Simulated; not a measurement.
```xyz
32
Lattice="-5.7681 5.7884 5.7900 5.7748 -5.7622 5.7705 5.7647 5.7588 -5.7638" Properties=species:S:1:pos:R:3 pbc="T T T"
Mg     5.8502     2.9427    -2.7969
Zn     5.8332     0.0705     0.0908
Zn     5.7576    -2.8440     2.9067
Zn     2.7947     5.8322    -2.9542
Mg    -0.0199     0.0465     0.0001
Zn     2.8692     2.9072     0.0537
Zn     2.9511     0.0100     3.0071
Zn     5.7559     2.7361     2.8693
Zn     2.8037    -2.8805     5.7731
Zn    -0.0349     5.7663    -0.0679
Zn     0.0048     2.9238     2.8605
Zn     2.8572     5.7542     2.8882
Mg     0.0409    -0.0541     5.7331
Mg     2.9500     2.8552     5.6998
Mg    -2.8681     5.7700     2.9186
Mg    -2.8514     2.8887     5.7849
S      1.5707    -1.4137     4.3571
S      7.2070     1.4724     1.4359
Se     1.4513     4.3390    -1.4453
Se    -1.4371     1.4307     4.2205
Se     1.5094     1.4591     1.5398
Se     4.3132     4.2669     1.5193
S      4.3929     1.3856     4.3027
Se    -4.4163     4.2544     4.2914
Se    -1.4341     4.2890     1.3665
Se     1.3996     7.1373     1.4409
Se     1.3804     4.3900     4.3360
Se     4.2354    -4.2674     4.2770
Se     1.4034     1.5037     7.2485
Se     4.2739     4.3491    -4.2754
Se     4.3446     1.4641    -1.3194
Se     4.3683    -1.3642     1.4978
```

The mixing enthalpy is taken against the end members in the zinc blende type (which need not be the stable form of MgS and MgSe), relaxed in the same cell and mesh, weighted by the products of the site fractions.

The numbers are results of PBE (plane waves to 420 eV, PAW), not measurements. No spin–orbit coupling; PBE gaps are too small against experiment. Its k-point mesh 3×3×3, Fermi–Dirac width 0.01 eV.

Question: Give the composition and order of this alloy cell, and its volume, bond lengths, mixing enthalpy and gap.

Answer: A 32-atom cell of (Zn,Mg)(S,Se) started in the zinc blende structure, site fractions Zn 0.625, Mg 0.375, S 0.188, Se 0.812, short-range order -0.02 among the nearest mixed sites of the first mixed sublattice (0 is random, a negative value favours unlike neighbours), space group P1 at the end.
The volume per atom comes out as 24.07 Å³. The Se–Zn bonds (within 1.22 times the sum of covalent radii) is 2.488 Å on average, from 2.466 to 2.516 (31), the Mg–Se bonds (within 1.22 times the sum of covalent radii) is 2.575 Å on average, from 2.549 to 2.593 (21) and the S–Zn bonds (within 1.22 times the sum of covalent radii) is 2.392 Å on average, from 2.377 to 2.422 (9). The Mg–S bonds (within 1.22 times the sum of covalent radii) comes out as 2.475 Å on average, from 2.466 to 2.489 (3). The mixing enthalpy per site of the first mixed sublattice comes out as 33 meV and the departure of the mean lattice parameter from Vegard's line comes out as under 0.15 %, inside the noise of the relaxations. The PBE gap over the mesh and listed points off it is 1.71 eV.
